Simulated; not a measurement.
```yaml
crystal:
  lattice:
    - [2.71320, 0.00000, 0.00000]
    - [-1.35660, 2.34970, 0.00000]
    - [0.00000, 0.00000, 26.52875]
  atoms:
    - { symbol: Rh, position: [0.00000, 0.00000, 0.00025] }
    - { symbol: Rh, position: [0.66667, 0.33333, 0.08344] }
    - { symbol: Rh, position: [0.33333, 0.66667, 0.16656] }
    - { symbol: Rh, position: [0.00000, 0.00000, 0.24975] }
    - { symbol: Rh, position: [0.33333, 0.66667, 0.33358] }
    - { symbol: Rh, position: [0.00000, 0.00000, 0.41678] }
    - { symbol: Rh, position: [0.66667, 0.33333, 0.49989] }
    - { symbol: Rh, position: [0.33333, 0.66667, 0.58308] }
    - { symbol: Rh, position: [0.66667, 0.33333, 0.66692] }
    - { symbol: Rh, position: [0.33333, 0.66667, 0.75011] }
    - { symbol: Rh, position: [0.00000, 0.00000, 0.83322] }
    - { symbol: Rh, position: [0.66667, 0.33333, 0.91642] }
```

These are PBE (plane waves to 420 eV, PAW) values and carry that method's errors. Spin–orbit coupling is left out. Its k-point mesh 27×27×4, Fermi–Dirac width 0.1 eV.

Q: Which polytype is this, and how does it compare with the cubic form?

A: Rh 12R (hcch), stacking ACBABACBCBAC, hexagonality 50 %, space group R-3m (a stacking that need not occur in nature); +19 meV/atom against 3C, layer spacing over a = 0.8148 (ideal 0.8165).
